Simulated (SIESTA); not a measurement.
# A short convergence ladder for CdS (F-43m, 2 atoms in the cell)

```yaml
crystal:
  lattice:
    - [0.00000, 2.89545, 2.89545]
    - [2.89545, 0.00000, 2.89545]
    - [2.89545, 2.89545, 0.00000]
  atoms:
    - { symbol: Cd, position: [0.00000, 0.00000, 0.00000] }
    - { symbol: S, position: [0.25000, 0.25000, 0.25000] }
```

Base method: GGA PBE, numerical atomic orbitals DZP, PseudoDojo PBE standard norm-conserving potentials (rewritten from UPF to PSML) in SIESTA 5.4.2.

Base settings: XC.functional = GGA; XC.authors = PBE; potentials = PseudoDojo PBE standard; PAO.BasisSize = DZP; PAO.EnergyShift = 0.005 Ry; MeshCutoff = 350 Ry; kgrid.MonkhorstPack = 7 7 7; OccupationFunction = FD; ElectronicTemperature = 232.09 K; MaxSCFIterations = 150.

**The size of the supercell around a displaced atom**

On CdS (F-43m, 4 atoms in the cell), and larger cells.

Steps: 2 x 1 x 1 supercell, one S atom moved by 0.02 angstrom along z; 2 x 2 x 1 supercell, one S atom moved by 0.02 angstrom along z; and so on, with the mesh thinned in proportion.

Only quantities that move along the ladder and can be compared are tabulated.

```tsv
atoms	largest change of a force by the displacement (eV/Å)
4	0.1553
8	0.1781
16	0.1800
24	0.1826
```

Smallest size that holds the largest change of a force by the displacement within 0.005 eV/Å: not settled: the last two steps still differ by 0.0026 eV/Å, over half the tolerance, so the ladder does not show it.

On the base run: the starting cell has typed, rounded lattice constants, without a prior relaxation at this level. Its lattice was rescaled by up to half a per cent. Values carry the incompleteness of an atom-centred basis. In the base run, with a pressure of about 4 GPa the cell is away from its equilibrium volume at this level.
